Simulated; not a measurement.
## Enthalpy of formation of ZrSi (model structure of NiAs type, within 0.1 Å of P6₃/mmc, No. 194, 4 atoms in the primitive cell) at several levels of theory

No measured value is used here.

| level (code) | value (eV/atom) |
|---|---|
| PBE | -0.503 |
| PBEsol | -0.525 |
| PBE-D3(BJ) | -0.526 |

Each level is taken at its own relaxed cell. The program's density-functional and Hartree–Fock values are scalar-relativistic unless marked +SOC, with PAW data made under PBE.

A model structure was made by putting elements into a prototype or built by hand; it is no filed structure, need not be a known phase, and can be a saddle point held by its symmetry.

The program is an electronic-structure code.
